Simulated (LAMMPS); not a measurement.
One boundary with several potentials: a symmetric tilt boundary about [001] in Cu (fcc), boundary plane (740) of one grain on (7-40) of the other, Σ65.

Interatomic potentials used:
- EAM-type AlCu.eam.alloy: classical force field (static), pair style eam/alloy, file AlCu.eam.alloy (LAMMPS); Cai and Ye, Phys Rev B, 54, 8398-8410 (1996)
- EAM-type CuNi.eam.alloy: classical force field (static), pair style eam/alloy, file CuNi.eam.alloy (LAMMPS); Onat and Durukanoglu, J Phys Cond Matt, 26, 035404 (2014)
- EAM-type Cu_mishin1.eam.alloy: classical force field (static), pair style eam/alloy, file Cu_mishin1.eam.alloy (LAMMPS); Mishin, Phys Rev B, 63, 224106 (2001)
- EAM-type smf7: classical force field (static), pair style eam, the elements' _smf7.eam files (smf7) (LAMMPS); Foiles, Phys Rev B 32, 7685 (1985)
- EAM-type universal-3 set of Foiles, Baskes and Daw: classical force field (static), pair style eam, the elements' _u3.eam files (universal-3 set of Foiles, Baskes and Daw) (LAMMPS); Foiles et al, Phys Rev B, 33, 7983 (1986)

```json
[
 {"potential": "EAM-type AlCu.eam.alloy", "energy": "0.873 J/m²", "excess volume": "0.29 Å", "lattice constant": "3.615 Å"},
 {"potential": "EAM-type CuNi.eam.alloy", "energy": "0.876 J/m²", "excess volume": "0.29 Å", "lattice constant": "3.615 Å"},
 {"potential": "EAM-type Cu_mishin1.eam.alloy", "energy": "0.901 J/m²", "excess volume": "0.28 Å", "lattice constant": "3.615 Å"},
 {"potential": "EAM-type smf7", "energy": "0.865 J/m²", "excess volume": "0.28 Å", "lattice constant": "3.615 Å"},
 {"potential": "EAM-type universal-3 set of Foiles, Baskes and Daw", "energy": "0.880 J/m²", "excess volume": "0.26 Å", "lattice constant": "3.615 Å"}
]
```
